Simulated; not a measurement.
## Do energy and pressure agree? Two volumes of Y (P-3m1, 2 atoms in the cell)

```
Y
1.0
    1.81953    -3.15151     0.00000
    1.81953     3.15151     0.00000
    0.00000     0.00000     5.71281
Y
2
Cartesian
  1.81953   1.05051   1.47820
  1.81953  -1.05051   4.28461
```

Level of theory: PBE (plane waves, PAW).

Settings: basis.ecutwfc = 1010 eV; kpoints.mp_grid.grid = 10 10 6; hamiltonian.xc = pbe; hamiltonian.pseudopotentials = {kind: paw} (the program's default PAW files); scf.occupations.method = gaussian; scf.occupations.width = 0.1 eV. This cutoff ends a ladder whose last two steps agree within 1 meV/atom.

The second cell is the first with its lattice scaled by 0.98, at the same fractional positions.

The starting cell has typed, rounded lattice constants, without a prior relaxation at this level. Its lattice was rescaled by up to half a per cent. One atom was moved a little off its site on purpose. The program's pressure includes its estimate of the finite-basis (Pulay) stress.

| cell | volume (Å³/atom) | pressure (GPa) | F less the first cell's (meV/atom) |
|---|---|---|---|
| first | 32.7587 | 0.11 | 0.00 |
| second | 30.8322 | 2.86 | ? |

Problem. Estimate the energy of the second cell from the pressures, and the bulk modulus between the two volumes.

Solution. With P = −dF/dV, the trapezoid gives ΔF ≈ −(P₁ + P₂)/2 · ΔV = −(1.485 GPa) · (-1.9265 Å³) = 17.86 meV/atom (1 eV/Å³ = 160.22 GPa). The modulus at fixed fractional positions is B = −ΔP/Δln V = 45 GPa, a mean over the interval; zero pressure lies outside it, so this is not the modulus at equilibrium. P(V) is curved, so the trapezoid lies high by about |ΔV|³·B·(1 + B′)/(12·V̄²) = 0.83 meV/atom for an assumed B′ = 4, which leaves 17.03 meV/atom. The runs gave 17.20 meV/atom, a miss of 0.17 meV/atom. Cases were kept where this miss is small, so the page shows the method and is no test of it.

Left out of this page: 15 runs of the series outside the window shown, repeating another row's setting, or not comparable.

Keys are those of the program.
